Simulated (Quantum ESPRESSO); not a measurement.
## Quantum ESPRESSO run on CaMnO2 (Pmn2_1, 8 atoms in the cell): self-consistent single point

Computed with PBEsol, GBRV 1.5 ultrasoft (PBESOL) pseudopotentials (plane waves; Quantum ESPRESSO 7.5).

This input was run:

```fortran
&control
   calculation = 'scf'
   prefix = 'scf'
   outdir = './out'
   pseudo_dir = './'
   tprnfor = .true.
   tstress = .true.
/
&system
   ibrav = 0
   nat = 8
   ntyp = 3
   ecutwfc = 50
   ecutrho = 400
   occupations = 'smearing'
   smearing = 'fd'
   degauss = 0.000734986
   nspin = 2
   starting_magnetization(2) = 0.267
/
&electrons
   conv_thr = 1e-10
   mixing_beta = 0.4
/
ATOMIC_SPECIES
Ca    40.0780  ca_pbesol_v1.uspp.F.UPF
Mn    54.9380  mn_pbesol_v1.5.uspp.F.UPF
O     15.9990  o_pbesol_v1.2.uspp.F.UPF
ATOMIC_POSITIONS crystal
Ca    0.000000000    0.635370000    0.500890000
Ca    0.500000000    0.364630000    0.000890000
Mn    0.000000000    0.122000000    0.504790000
Mn    0.500000000    0.878000000    0.004790000
O     0.500000000    0.893680000    0.494220000
O     0.000000000    0.106320000    0.994220000
O     0.000000000    0.635900000    0.000090000
O     0.500000000    0.364100000    0.500090000
K_POINTS automatic
5 3 3  0 0 0
CELL_PARAMETERS angstrom
   3.251440000     0.000000000     0.000000000
   0.000000000     6.462820000     0.000000000
   0.000000000     0.000000000     4.690140000
```

Output, abridged:

```
     Message from routine setup:
     using ibrav=0 with symmetry is DISCOURAGED, use correct ibrav instead
     G-vector sticks info
     --------------------
     sticks:   dense  smooth     PW     G-vecs:    dense   smooth      PW
     Sum        2399    1185    343                89847    31751    4887

     bravais-lattice index     =            0
     lattice parameter (alat)  =       6.1443  a.u.
     unit-cell volume          =     665.0897 (a.u.)^3
     number of atoms/cell      =            8
     number of atomic types    =            3
     number of electrons       =        74.00
     number of Kohn-Sham states=           44
     kinetic-energy cutoff     =      50.0000  Ry
     charge density cutoff     =     400.0000  Ry
     scf convergence threshold =      1.0E-10
     mixing beta               =       0.4000
     number of iterations used =            8  plain     mixing
     Exchange-correlation= SLA  PW   PSX  PSC
                           (   1   4  10   8   0   0   0)

     crystal axes: (cart. coord. in units of alat)
               a(1) = (   1.000000   0.000000   0.000000 )
               a(2) = (   0.000000   1.987679   0.000000 )
               a(3) = (   0.000000   0.000000   1.442481 )

     reciprocal axes: (cart. coord. in units 2 pi/alat)
               b(1) = (  1.000000  0.000000  0.000000 )
               b(2) = (  0.000000  0.503099  0.000000 )
               b(3) = (  0.000000  0.000000  0.693250 )

     ./ca_pbesol_v1.uspp.F.UPF
     Pseudo is Ultrasoft + core correction, Zval = 10.0
     Using radial grid of  845 points,  6 beta functions with:
     Q(r) pseudized with  8 coefficients,  rinner =    1.500   1.500   1.500
                                                       1.500   1.500

     ./mn_pbesol_v1.5.uspp.F.UPF
     Pseudo is Ultrasoft + core correction, Zval = 15.0
     Using radial grid of  859 points,  6 beta functions with:
   [... lines left out ...]
         1        Ca     tau(   1) = (   0.0000000   1.2629118   0.7225242  )
         2        Ca     tau(   2) = (   0.5000000   0.7247675   0.0012838  )
         3        Mn     tau(   3) = (   0.0000000   0.2424969   0.7281499  )
         4        Mn     tau(   4) = (   0.5000000   1.7451824   0.0069095  )
         5        O      tau(   5) = (   0.5000000   1.7763492   0.7129029  )
         6        O      tau(   6) = (   0.0000000   0.2113301   1.4341433  )
         7        O      tau(   7) = (   0.0000000   1.2639653   0.0001298  )
         8        O      tau(   8) = (   0.5000000   0.7237140   0.7213703  )

     number of k points=    12  Fermi-Dirac smearing, width (Ry)=  0.0007
                       cart. coord. in units 2pi/alat
        k(    1) = (   0.0000000   0.0000000   0.0000000), wk =   0.0222222
        k(    2) = (   0.0000000   0.0000000   0.2310834), wk =   0.0444444
        k(    3) = (   0.0000000   0.1676998   0.0000000), wk =   0.0444444
   [... 9 lines left out ...]

     Dense  grid:    89847 G-vectors     FFT dimensions: (  40,  80,  60)

     Smooth grid:    31751 G-vectors     FFT dimensions: (  30,  60,  40)

     Initial potential from superposition of free atoms

     starting charge      72.9895, renormalised to      74.0000
     Self-consistent Calculation

     iteration #  1     ecut=    50.00 Ry     beta= 0.40
     Davidson diagonalization with overlap
     ethr =  1.00E-02,  avg # of iterations =  2.0

     total energy              =    -700.85095088 Ry
     estimated scf accuracy    <       1.64678709 Ry

     total magnetization       =     9.73 Bohr mag/cell
     absolute magnetization    =     9.73 Bohr mag/cell

     iteration #  2     ecut=    50.00 Ry     beta= 0.40
     Davidson diagonalization with overlap
     ethr =  2.23E-03,  avg # of iterations =  3.1

     total energy              =    -701.27299836 Ry
     estimated scf accuracy    <       0.64996850 Ry

     total magnetization       =     9.59 Bohr mag/cell
     absolute magnetization    =     9.59 Bohr mag/cell

     iteration #  3     ecut=    50.00 Ry     beta= 0.40
     Davidson diagonalization with overlap
     ethr =  8.78E-04,  avg # of iterations =  2.0

     total energy              =    -701.39953400 Ry
     estimated scf accuracy    <       0.04128097 Ry

   [... lines left out ...]
     ethr =  3.34E-12,  avg # of iterations =  3.8

     negative rho (up, down):  0.000E+00 4.848E-04

     total energy              =    -701.40806994 Ry
     estimated scf accuracy    <          2.9E-10 Ry

     total magnetization       =    10.00 Bohr mag/cell
     absolute magnetization    =    10.00 Bohr mag/cell

     iteration # 15     ecut=    50.00 Ry     beta= 0.40
     Davidson diagonalization with overlap
     ethr =  3.94E-13,  avg # of iterations =  3.1

     negative rho (up, down):  0.000E+00 4.848E-04

     Magnetic moment per site  (integrated on atomic sphere of radius R)
     atom   1 (R=0.296)  charge=  7.6353  magn=  0.0122
     atom   2 (R=0.296)  charge=  7.6353  magn=  0.0122
     atom   3 (R=0.279)  charge= 12.5240  magn=  4.1206
     atom   4 (R=0.279)  charge= 12.5240  magn=  4.1206
     atom   5 (R=0.279)  charge=  5.8574  magn=  0.1781
     atom   6 (R=0.279)  charge=  5.8574  magn=  0.1781
     atom   7 (R=0.279)  charge=  5.8636  magn=  0.0931
     atom   8 (R=0.279)  charge=  5.8636  magn=  0.0931
     End of self-consistent calculation

 ------ SPIN UP ------------

          k = 0.0000 0.0000 0.0000 (  3929 PWs)   bands (ev):

   -69.7498 -69.7473 -38.6875 -38.6684 -38.6221 -38.6151 -38.5648 -38.5572
   -28.3264 -28.2407  -9.9679  -9.8178  -9.7107  -9.3506  -9.3407  -9.2151
    -7.4139  -6.8531  -6.2625  -6.2167   5.3596   5.4389   5.5911   6.3533
     6.4929   6.9624   7.3005   7.7829   7.9307   8.3647   8.4206   8.4817
     8.6345   8.7921   8.9701   9.2845   9.3636   9.4247   9.6608   9.6784
    10.7611  10.9709  12.2895  14.2681

          k = 0.0000 0.0000 0.2311 (  3980 PWs)   bands (ev):

   -69.7491 -69.7479 -38.6838 -38.6744 -38.6194 -38.6161 -38.5629 -38.5591
   -28.3038 -28.2609 -10.1434 -10.1125  -9.5427  -9.5029  -9.3081  -9.2453
    -7.0623  -6.7841  -5.9902  -5.9823   4.7251   4.9344   5.8109   6.3128
     6.3448   6.3809   6.9060   7.0564   7.7735   7.9260   7.9696   8.1472
     8.6499   8.8994   9.2258   9.3720   9.5118   9.6462  10.6110  10.7795
    10.8423  10.9381  13.6878  14.5720

   [... 10 blocks of this kind left out ...]

 ------ SPIN DOWN ----------

          k = 0.0000 0.0000 0.0000 (  3929 PWs)   bands (ev):

   -64.7129 -64.7098 -33.7739 -33.7491 -33.7021 -33.6930 -33.6316 -33.6217
   -28.3120 -28.2268  -9.9170  -9.7687  -9.6945  -9.3371  -9.3214  -9.1965
    -7.1197  -6.5981  -6.0526  -5.9833   5.9762   6.0595   6.1743   7.2722
     7.4090   7.6095   7.7881   8.0755   8.2041   8.6428   8.7640   8.7796
    11.6248  12.7391  12.9022  13.0319  13.0693  13.4657  13.7116  13.7230
    13.7517  14.2030  14.5964  15.3023

          k = 0.0000 0.0000 0.2311 (  3980 PWs)   bands (ev):

   -64.7122 -64.7106 -33.7695 -33.7574 -33.6982 -33.6940 -33.6291 -33.6242
   -28.2895 -28.2469 -10.1002 -10.0672  -9.5082  -9.4660  -9.2890  -9.2265
    -6.7676  -6.4974  -5.8023  -5.7988   5.3911   5.5548   6.5037   7.2633
     7.3254   7.3277   7.4219   7.4461   8.1152   8.2623   8.3854   8.5273
    11.9680  12.6732  13.3392  13.4062  13.6082  13.7239  14.0402  14.2078
    14.3234  14.5066  14.7885  15.4359

   [... 10 blocks of this kind left out ...]

     the Fermi energy is    11.3714 ev

   [... lines left out ...]
!    total energy              =    -701.40806994 Ry
   [... lines left out ...]
     ewald contribution        =    -477.99215381 Ry

     total magnetization       =    10.00 Bohr mag/cell
     absolute magnetization    =    10.00 Bohr mag/cell

     convergence has been achieved in  15 iterations

     negative rho (up, down):  0.000E+00 4.848E-04

     Forces acting on atoms (cartesian axes, Ry/au):

     atom    1 type  1   force =     0.00000000    0.00251454    0.00005150
     atom    2 type  1   force =     0.00000000   -0.00251454    0.00005150
     atom    3 type  2   force =     0.00000000    0.00107331    0.00047761
     atom    4 type  2   force =     0.00000000   -0.00107331    0.00047761
     atom    5 type  3   force =     0.00000000    0.00087454   -0.00044723
     atom    6 type  3   force =     0.00000000   -0.00087454   -0.00044723
     atom    7 type  3   force =     0.00000000   -0.00047379   -0.00008189
     atom    8 type  3   force =     0.00000000    0.00047379   -0.00008189

     Total force =     0.004219     Total SCF correction =     0.000023

     negative rho (up, down):  0.000E+00 4.848E-04
          total   stress  (Ry/bohr**3)                   (kbar)     P=      -30.71
  -0.00020607   0.00000000   0.00000000          -30.31        0.00        0.00
   0.00000000  -0.00024558   0.00000000            0.00      -36.13        0.00
   0.00000000   0.00000000  -0.00017474            0.00        0.00      -25.70

   JOB DONE.
```

The run converged in 15 iterations.

The starting cell comes from a database of computed structures (which also holds hypothetical and non-ambient phases and stackings), without a prior relaxation at this level. The magnetic order is the one reached from the typed start; others were not searched systematically. With a pressure of about -3 GPa the cell is away from its equilibrium volume at this level.

Cost on one core of a shared machine: roughly 2 min.
